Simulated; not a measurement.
# rocksalt YN (Fm-3m) under biaxial stress in the (001) plane

Cell and atoms are relaxed with PBEsol to each stress (compression positive); bands and masses by r2SCAN, rigid bands (plane waves, PAW, scalar-relativistic). Strains are changes of length against the unloaded cell.

```cif
data_NY
_chemical_formula_sum 'Y1 N1'
_space_group_name_H-M_alt 'P 1'
_space_group_IT_number 1
_cell_length_a 3.43392
_cell_length_b 3.43392
_cell_length_c 3.43392
_cell_angle_alpha 60.000
_cell_angle_beta 60.000
_cell_angle_gamma 60.000
loop_
_space_group_symop_operation_xyz
  'x, y, z'
loop_
_atom_site_label
_atom_site_type_symbol
_atom_site_fract_x
_atom_site_fract_y
_atom_site_fract_z
_atom_site_occupancy
Y1 Y 0.00000 0.00000 0.00000 1
N1 N 0.50000 0.50000 0.50000 1
```

| stress (GPa) | strain [001] (%) | strain [100] (%) | gap (eV) | mₑ* [001] | mₑ* [100] | mₕ* [001] | mₕ* [100] |
|---|---|---|---|---|---|---|---|
| -9.00 | -1.25 | 2.75 | 0.416 | 1.16 | 0.172 | 0.191 | 1.25 |
| -6.00 | -0.80 | 1.71 | 0.459 | 0.79 | 0.171 | 0.197 | 1.16 |
| -3.00 | -0.38 | 0.81 | 0.503 | 0.38 | 0.184 | 0.24 | 0.85 |
| 0 | 0 | 0 | 0.541 | 0.22 | 0.22 | 0.51 | 0.51 |
| 3.00 | 0.36 | -0.73 | 0.494 | 0.169 | 0.24 | 0.95 | 0.39 |
| 6.00 | 0.69 | -1.40 | 0.448 | 0.154 | 0.25 | 1.23 | 0.36 |
| 9.00 | 1.00 | -2.02 | 0.406 | 0.147 | 0.25 | 1.35 | 0.35 |

[001] is the normal of the loaded plane; [010] strains as [100]. Masses are conductivity masses at 300 K in electron masses.

**Question.** From the two loads next to zero, find the biaxial modulus and the ratio of out-of-plane to in-plane strain.

**Answer.** Between -3.00 and 3.00 GPa the strain along [100] changes by -1.54 % and that along [001] by 0.74 %. The modulus is 6.00/0.0154 = 390 GPa and the ratio of the strains 0.48 (PBEsol, atoms relaxed). For a cubic (001) plane the ratio is 2C₁₂/C₁₁ and the modulus C₁₁ + C₁₂ − 2C₁₂²/C₁₁, which gives C₁₁ ≈ 350 GPa and C₁₂ ≈ 83 GPa.

**Question.** Is the response still linear at the largest tension?

**Answer.** The modulus predicts 2.31 % at -9.00 GPa; the table has 2.75 %, so the crystal is softer there.

**Question.** How fast does the gap move on either side of zero load?

**Answer.** Under tension, (0.459 − 0.541) eV over -6.00 GPa = 14 meV/GPa, or about -4.8 eV per unit strain; under compression, (0.494 − 0.541) eV over 3.00 GPa = -16 meV/GPa, or about 6.4 eV per unit strain. The two slopes part by 30 meV/GPa; gaps are resolved to about 0.01 eV, which allows 5 meV/GPa, so they differ, even in sign: the gap has a turning point near zero load.

**Question.** Take the carrier density and the relaxation time as fixed, so that ρ ∝ m*. What gauge factor (Δρ/ρ)/ε follows for current along [100] at the loads next to zero?

**Answer.** electrons at -3.00 GPa: (0.184/0.22 − 1)/0.0081 ≈ -20; holes at -3.00 GPa: (0.85/0.51 − 1)/0.0081 ≈ 82; holes at 3.00 GPa: (0.39/0.51 − 1)/-0.0073 ≈ 32. These are means over a finite load; the small-strain gauge factor differs, most where the load has already emptied the upper valleys or bands. Carriers and loads whose mass moves by under 12 % aren't resolved and aren't listed. The change of shape, which adds a term of order 1 to 2, and that of the scattering between valleys or bands are left out.

Masses are those of dilute carriers in rigid bands with one relaxation time, without polarons. Third decimals of gaps are kept for the arithmetic. Spin-orbit coupling is left out; it splits the top of the valence band and so changes the gap and its response. Every relaxation keeps the rocksalt phase (space group I4/mmm under this load), so a transition, a distortion that breaks the symmetry or fracture can't show. The smearing differs between some rows.
